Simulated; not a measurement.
# WC: response to strain

Take WC (space group P-6m2, No. 187; relaxed with 0.1 eV smearing) as the base.

```yaml
crystal:
  lattice:
    - [2.92246, 0.00000, 0.00000]
    - [-1.46123, 2.53092, 0.00000]
    - [0.00000, 0.00000, 2.84619]
  atoms:
    - { symbol: W, position: [0.00000, 0.00000, 0.00000] }
    - { symbol: C, position: [0.33333, 0.66667, 0.50000] }
```

Cartesian axes are those of the cell as printed.

Strains are applied to the cell and any free atomic positions relax.

All numbers come from PBE (PAW, no spin-orbit coupling).

Candidates:
(a) tensor shear ε_xz = +0.86 %
(b) tensor shear ε_xz = +2.00 %
(c) tensor shear ε_xz = +1.71 %

Notes on the quantities. energy relative to the base: free energy F.

**Question.** Order them by energy relative to the base, lowest first.

**Answer.** (a) tensor shear ε_xz = +0.86 % (+2.9 meV/atom), (c) tensor shear ε_xz = +1.71 % (+11 meV/atom), (b) tensor shear ε_xz = +2.00 % (+16 meV/atom)

Stability against distortions was not tested. All final runs are without spin polarisation.
